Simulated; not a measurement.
# Short convergence ladders for a (001) slab of LaSF (cut from a parent of space group no. 129; 6 atoms in the cell)

```xyz
6
Lattice="4.0284 0.0000 0.0000 0.0000 4.0284 0.0000 0.0000 0.0000 18.8319" Properties=species:S:1:pos:R:3 pbc="T T T"
La     0.0000     2.0142     7.8223
La     2.0142     0.0000    11.0096
S      2.0142     0.0000     7.0000
S      0.0000     2.0142    11.8319
F      2.0142     2.0142     9.4159
F      0.0000     0.0000     9.4159
```

Base method: LDA (PW92), default PAW files made with PBE (plane waves).

Base settings: basis.ecutwfc = 420 eV; kpoints.mp_grid.grid = 6 6 1; hamiltonian.xc = lda; hamiltonian.pseudopotentials = {kind: paw} (the program's default PAW files); scf.occupations.method = fermi_dirac; scf.occupations.width = 0.05 eV.

The count of work is k-points × plane waves × bands × iterations; it is no time. 

**The vacuum**

The mesh stays at the base's, so the ladder's end is converged at best in this setting alone.

Only quantities that move along the ladder and can be compared are tabulated.

```tsv
vacuum between outermost atoms (Å)	free energy less the last step's (meV/atom)	largest difference of a force vector from the last step's (eV/Å)	gap on the mesh (eV)	count of work / last
3.0	-81.50	0.675	1.647	0.20
4.0	-19.38	0.155	1.838	0.25
5.0	-4.24	0.029	1.818	0.28
6.0	-0.84	0.006	1.816	0.31
7.0	-0.17	0.002	1.815	0.34
8.0	0.01	0.001	1.815	0.32
10.0	0.03	0.001	1.815	0.37
12.0	0.02	0.001	1.815	0.42
14.0	0.00	0.001	1.815	0.47
17.0	-0.01	0.000	1.815	0.55
20.0	0.00	0.001	1.815	0.71
25.0	0.02	0.001	1.815	0.86
30.0	0.00	0.000	1.815	1.0
```

Smallest vacuum between outermost atoms (Å) that holds the free energy within 1 meV/atom of the last step, with all finer ones: 6.0, at 0.31 of the last step's count of work; the step before is off by 4.2 meV/atom.

Smallest vacuum between outermost atoms (Å) that holds the forces within 0.02 eV/Å of the last step, with all finer ones: 6.0, at 0.31 of the last step's count of work; the step before is off by 0.029 eV/Å.

Smallest vacuum between outermost atoms (Å) that holds the gap on the mesh within 0.02 eV of the last step, with all finer ones: 5.0, at 0.28 of the last step's count of work; the step before is off by 0.023 eV.

**The plane-wave cutoff**

The mesh stays at the base's, so the ladder's end is converged at best in this setting alone.

Only quantities that move along the ladder and can be compared are tabulated.

| basis.ecutwfc | free energy less the last step's (meV/atom) | largest difference of a force vector from the last step's (eV/Å) | gap on the mesh (eV) | count of work / last |
|---|---|---|---|---|
| 210 eV | 3277.78 | 0.640 | 1.735 | 0.14 |
| 250 eV | 1128.02 | 0.022 | 1.803 | 0.16 |
| 295 eV | 307.11 | 0.007 | 1.816 | 0.21 |
| 355 eV | 41.87 | 0.015 | 1.815 | 0.27 |
| 420 eV | 3.37 | 0.001 | 1.815 | 0.31 |
| 505 eV | 0.77 | 0.001 | 1.815 | 0.41 |
| 630 eV | 0.56 | 0.000 | 1.815 | 0.57 |
| 840 eV | 0.00 | 0.000 | 1.815 | 1.0 |

Coarsest basis.ecutwfc that holds the forces within 0.02 eV/Å of the last step, with all finer ones: 295 eV, at 0.21 of the last step's count of work; the step before is off by 0.022 eV/Å.

Coarsest basis.ecutwfc that holds the gap on the mesh within 0.01 eV of the last step, with all finer ones: 295 eV, at 0.21 of the last step's count of work; the step before is off by 0.012 eV.

Coarsest basis.ecutwfc that holds the free energy within 5 meV/atom of the last step, with all finer ones: 420 eV, at 0.31 of the last step's count of work; the step before is off by 42 meV/atom.

On the base run: the starting cell comes from a database of computed structures (which also holds hypothetical and non-ambient phases and stackings), without a prior relaxation at this level. The slab is cut from that crystal, and its faces are unrelaxed. Its lattice was rescaled by up to half a per cent. Spin polarisation is off, though cut faces can carry moments; a gap of a slab can lie between surface states.

Left out of this page: 1 run of the series outside the window shown, repeating another row's setting, or not comparable.

Keys are those of the program.
